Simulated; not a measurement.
A computed series for CaS: response to strain

Take CaS in the rock salt structure (space group Fm-3m, No. 225; a = 5.6332 Å) as the base. Axes: x, y, z lie along the cube axes.

Strains are applied to the cell and any free atomic positions relax.

Computed with Kohn–Sham DFT with the PBEsol functional, run with PAW and 420 eV plane waves, no spin-orbit coupling.

Notes on the quantities. energy relative to the base: free energy F.

```tsv
variant	band gap	energy relative to the base	smallest direct gap
base	2.16 eV	0 meV/atom	3.00 eV
tensor shear ε_xy = +0.86 %	2.11 eV	+0.7 meV/atom	2.94 eV
tensor shear ε_xy = +1.14 %	2.10 eV	+1.2 meV/atom	2.91 eV
tensor shear ε_xy = +2.00 %	2.04 eV	+3.8 meV/atom	2.84 eV
tensor shear ε_xy = +1.43 %	2.08 eV	+1.9 meV/atom	2.89 eV
tensor shear ε_xy = +0.57 %	2.13 eV	+0.3 meV/atom	2.96 eV
tensor shear ε_xy = +0.29 %	2.14 eV	+0.1 meV/atom	2.98 eV
tensor shear ε_xy = +1.71 %	2.06 eV	+2.8 meV/atom	2.86 eV
```

Whether these cells are dynamically stable was not tested.
